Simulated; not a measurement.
We consider ZrH2 (I4/mmm, No. 139), described by LDA (plane waves, PAW).

Settings: plane-wave cutoff 500 eV, 16×16×16 k mesh, Fermi–Dirac smearing 0.05 eV, scalar-relativistic PAW data made under PBE.

Computed at the level's own relaxed cell.

Estimate the equilibrium volume per atom, lattice constant a and c axis length that the calculation returns.


- equilibrium volume per atom: 8.77 Å³/atom
- lattice constant a: 3.495 Å
- c axis length: 4.310 Å

The run finds no gap.

Note: the relaxation could not lower the start's symmetry, so the cell can be a saddle point above a distorted one; the volume lies 5 % below that of the published cell.

The result took about 50 core-seconds (a rough figure).

The program is a code for electronic structure.
